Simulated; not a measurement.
```yaml
crystal:
  lattice:
    - [2.70336, 0.00000, 0.00000]
    - [-1.35168, 2.34118, 0.00000]
    - [0.00000, 0.00000, 17.48518]
  atoms:
    - { symbol: Ru, position: [0.00000, 0.00000, 0.99812] }
    - { symbol: Ru, position: [0.66667, 0.33333, 0.12251] }
    - { symbol: Ru, position: [0.33333, 0.66667, 0.24943] }
    - { symbol: Ru, position: [0.00000, 0.00000, 0.37436] }
    - { symbol: Ru, position: [0.66667, 0.33333, 0.50064] }
    - { symbol: Ru, position: [0.33333, 0.66667, 0.62557] }
    - { symbol: Ru, position: [0.00000, 0.00000, 0.75249] }
    - { symbol: Ru, position: [0.66667, 0.33333, 0.87688] }
```

Computed with PBE (plane waves to 420 eV, PAW). Spin–orbit coupling is left out; the runs are not spin-polarised. Its k-point mesh 27×27×6, Fermi–Dirac width 0.1 eV.

Which polytype is this, and how does it compare with the cubic form?

Ru 8H (hcccccch), stacking ACBACBAC, hexagonality 25 %, space group P-3m1 (a stacking that need not occur in nature); -28 meV/atom against 3C, layer spacing over a = 0.8085 (ideal 0.8165).
